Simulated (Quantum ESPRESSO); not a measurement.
Input and output of a relaxation of the atoms for KYTe2 (R3m, 4 atoms in the cell) (Quantum ESPRESSO).

Level of theory: LDA (PZ), PSlibrary PAW (LDA) pseudopotentials (plane waves; Quantum ESPRESSO).

Input:

```fortran
&control
  calculation = 'relax'
  prefix = 'scf'
  outdir = './tmp/'
  pseudo_dir = './'
  verbosity = 'high'
  forc_conv_thr = 7.8e-03
/
&system
  ibrav = 0
  celldm(1) = 16.24259225
  nat = 4
  ntyp = 3
  ecutwfc = 50
  ecutrho = 350
  occupations = 'smearing'
  smearing = 'fermi-dirac'
  degauss = 0.0036749
/
&electrons
  conv_thr = 1.0e-11
/
&ions
/
ATOMIC_SPECIES
K     39.0983  K.pz-spn-kjpaw_psl.1.0.0.UPF
Y     88.9058  Y.pz-spn-kjpaw_psl.1.0.0.UPF
Te   127.6000  Te.pz-n-kjpaw_psl.1.0.0.UPF
ATOMIC_POSITIONS angstrom
K     0.00000000    0.00000000   12.43728919
Y     0.00000000    0.00000000    0.00000000
Te    0.00000000    0.00000000    6.47144322
Te    0.00000000    0.00000000   18.10312878
K_POINTS automatic
3 3 3  0 0 0
CELL_PARAMETERS alat
   0.26228830     0.15143222     0.95303364
  -0.26228830     0.15143222     0.95303364
   0.00000000    -0.30286444     0.95303364
```

Output (repeated stretches shortened):

```
     Self-consistent Calculation

     iteration #  1     ecut=    50.00 Ry     beta= 0.70

---- Real-time Memory Report at c_bands before calling an iterative solver
           430 MiB given to the printing process from OS
           135 MiB allocation reported by mallinfo(arena+hblkhd)
------------------

     Threshold (ethr) on eigenvalues was too large:
     Diagonalizing with lowered threshold

---- Real-time Memory Report at c_bands before calling an iterative solver
           466 MiB given to the printing process from OS
           157 MiB allocation reported by mallinfo(arena+hblkhd)
------------------

   [... lines left out ...]

---- Real-time Memory Report at c_bands before calling an iterative solver
           484 MiB given to the printing process from OS
           196 MiB allocation reported by mallinfo(arena+hblkhd)
------------------

     total energy              =   -1087.70912457 Ry
     estimated scf accuracy    <          1.1E-11 Ry

     iteration # 15     ecut=    50.00 Ry     beta= 0.70

---- Real-time Memory Report at c_bands before calling an iterative solver
           486 MiB given to the printing process from OS
           196 MiB allocation reported by mallinfo(arena+hblkhd)
------------------
     End of self-consistent calculation

     the Fermi energy is     5.5893 ev

!    total energy              =   -1087.70912457 Ry
     estimated scf accuracy    <          4.9E-13 Ry
     smearing contrib. (-TS)   =      -0.00000005 Ry
     internal energy E=F+TS    =   -1087.70912452 Ry

      -> PAW hartree energy AE =     101.98491560 Ry
      -> PAW hartree energy PS =    -101.50918611 Ry
      -> PAW xc energy AE      =    -952.19301461 Ry
      -> PAW xc energy PS      =      59.18707667 Ry
      -> total E_H with PAW    =      37.36465656 Ry
      -> total E_XC with PAW   =    -955.26330435 Ry

     convergence has been achieved in  15 iterations

     Forces acting on atoms (cartesian axes, Ry/au):

     atom    1 type  1   force =     0.00000000    0.00000000   -0.00940954
   [... lines left out ...]
     Total force =     0.020762     Total SCF correction =     0.000001
     the Fermi energy is     5.6288 ev
!    total energy              =   -1087.71125845 Ry
     Total force =     0.005700     Total SCF correction =     0.000000
     bfgs converged in   7 scf cycles and   6 bfgs steps
     Final energy             =   -1087.7112584454 Ry
   [... lines left out ...]

     File ./tmp/scf.bfgs deleted, as requested
Begin final coordinates

ATOMIC_POSITIONS (angstrom)
K                0.0000000000        0.0000000000       12.3766645033
Y               -0.0000000000       -0.0000000000        0.0330384987
Te               0.0000000000       -0.0000000000        6.5464404248
Te               0.0000000000        0.0000000000       18.0557177632
End final coordinates

   JOB DONE.
```

The run met its force threshold, but that is loose (7.8e-03 Ry/bohr): forces of up to 0.112 eV/Å remain, and the atoms are not fully relaxed.  The full log also holds: “WARNING: bfgs curvature condition failed, Theta= 0.902”.

Summary of the result:
| Quantity | Value |
|---|---|
| Free energy E − TS | -14799.0656 eV |
| Top of the valence band (on the code's own zero) | 4.96 eV |
| Gap on the k-point mesh | 1.39 eV |
| Largest force (vector length) | 0.112 eV/Å |
| Relaxation steps | 6 |

The starting cell comes from a database of computed structures (which also holds hypothetical and non-ambient phases and stackings), without a prior relaxation at this level. Its lattice was rescaled by up to half a per cent. For this run, on top of that: the K atom was moved by 0.15 angstrom along z, which lowers the crystal's symmetry from R-3m to R3m. The loosely relaxed end still keeps part of this displacement. Spin-orbit coupling is off. The relaxation keeps the symmetry of its start, so its end need not be a minimum.

Cost on one core of a shared machine: roughly 10 min.
